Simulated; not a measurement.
Worked example: self-consistent single point of RuAl (P4mm, 2 atoms in the cell) in the unnamed code.

Computed with PBE, norm-conserving files (source: dft) (plane waves; the unnamed code).

The change in words: lattice scaled by 0.98; basis.ecutwfc: 30.9 Ry → 37.9 Ry; hamiltonian.pseudopotentials: {kind: paw} (the program's default PAW files) → {kind: nc, source: dft}. Reference geometry:
```yaml
crystal:
  lattice:
    - [2.97505, 0.00000, 0.00000]
    - [0.00000, 2.97505, 0.00000]
    - [0.00000, 0.00000, 2.97505]
  atoms:
    - { symbol: Al, position: [0.50000, 0.50000, 0.51681] }
    - { symbol: Ru, position: [0.00000, 0.00000, 0.00000] }
```

Reference input (self-consistent single point, DFT, PBE, plane waves, default PAW files): basis.ecutwfc = 30.9 Ry; kpoints.mp_grid.grid = 11 11 11; hamiltonian.xc = pbe; hamiltonian.pseudopotentials = {kind: paw} (the program's default PAW files); scf.occupations.method = fermi_dirac; scf.occupations.width = 0.0073 Ry. This run's input differs from it in these lines:

Unnamed-code input:
```diff
@@ -3,10 +3,10 @@
   lattice:
-    - [2.975050, 0.000000, 0.000000]
-    - [0.000000, 2.975050, 0.000000]
-    - [0.000000, 0.000000, 2.975050]
+    - [2.915549, 0.000000, 0.000000]
+    - [0.000000, 2.915549, 0.000000]
+    - [0.000000, 0.000000, 2.915549]
   atoms:
-    - { symbol: Al, position_ang: [1.487525, 1.487525, 1.537524] }
+    - { symbol: Al, position_ang: [1.457774, 1.457774, 1.506773] }
     - { symbol: Ru, position_ang: [0.000000, 0.000000, 0.000000] }
 basis:
-  ecutwfc: 30.9 Ry
+  ecutwfc: 37.9 Ry
 kpoints:
@@ -15,3 +15,3 @@
   xc: pbe
-  pseudopotentials: { kind: paw }
+  pseudopotentials: { kind: nc, source: dft }
 scf:
```

Output, abridged:

```
SCF iter   1: F=—  HF=-2915.064810 eV  |F-HF|=—  |Δ(HF+E_count)|=         —  Δρ=1.51e-1  dr2=5.13e0  ethr=3.10e-3  ⟨swp⟩=5.7  Hψ=11166  notcnv=0
all-band conjugate gradients solve this SCF's bands
preconditioner: auto → none
SCF iter   2: F=—  HF=-2913.851421 eV  |F-HF|=—  |Δ(HF+E_count)|=    1.21e0  Δρ=4.21e-2  dr2=1.72e-1  ethr=3.10e-3  ⟨swp⟩=3.0  Hψ=4933  notcnv=0
SCF iter   3: F=—  HF=-2913.835891 eV  |F-HF|=—  |Δ(HF+E_count)|=   1.55e-2  Δρ=1.46e-2  dr2=1.41e-2  ethr=9.04e-4  ⟨swp⟩=2.8  Hψ=3518  notcnv=0
SCF iter   4: F=—  HF=-2913.838192 eV  |F-HF|=—  |Δ(HF+E_count)|=   2.30e-3  Δρ=1.42e-3  dr2=1.53e-4  ethr=7.43e-5  ⟨swp⟩=2.0  Hψ=2633  notcnv=0
SCF iter   5: F=—  HF=-2913.838228 eV  |F-HF|=—  |Δ(HF+E_count)|=   3.59e-5  Δρ=2.92e-4  dr2=1.66e-5  ethr=8.05e-7  ⟨swp⟩=2.5  Hψ=2981  notcnv=0
SCF iter   6: F=—  HF=-2913.838338 eV  |F-HF|=—  |Δ(HF+E_count)|=   1.10e-4  Δρ=8.36e-5  dr2=2.92e-7  ethr=8.72e-8  ⟨swp⟩=2.2  Hψ=2686  notcnv=0
SCF iter   7: F=-2913.838338 eV  HF=-2913.838338 eV  |F-HF|=2.26e-8  |Δ(HF+E_count)|=   5.57e-8  Δρ=1.28e-5  dr2=2.67e-8  ethr=5.26e-10  ⟨swp⟩=8.3  Hψ=10066  notcnv=0
SCF 1 converged in 7 iterations: F = -2913.838338 eV  dr2 = 2.67e-8
Free energy (F): -2913.838338 eV
Internal energy: -2913.789577 eV  (E = F + TS)
E sigma→0 (E₀):  -2913.813957 eV
Entropy (-TS):   -0.048761 eV (-24.381 meV/atom)
Fermi energy:    17.791261 eV
--- Forces (eV/Å), atoms counted from 1 ---
  atom   1  Al     0.00000000     0.00000000    -0.51873624
  atom   2  Ru     0.00000000     0.00000000     0.51890952
--- Stress (GPa, compression-positive) ---
       23.657258       0.000000       0.000000
        0.000000      23.657258       0.000000
        0.000000       0.000000      23.350338
  P = ⅓ Tr σ = 23.5550 GPa (235.550 kbar)
  The stress holds the Pulay correction. Without it, at fixed plane waves, as pw.x and ABINIT print it: P = -78.5770 GPa
```

The run converged in 7 iterations. Against the reference run the pressure goes from 6.73 to 23.55 GPa and the largest force goes from 0.416 to 0.519 eV/Å.

The starting cell has typed, rounded lattice constants, without a prior relaxation at this level. Its lattice was rescaled by up to half a per cent. One atom was moved a little off its site on purpose. For this run, on top of that: lattice scaled by 0.98. Spin polarisation is off. The unnamed code's pressure includes its estimate of the finite-basis (Pulay) stress. Without the estimate this run gives -78.58 GPa. The cutoff lies below the one recommended for these files.
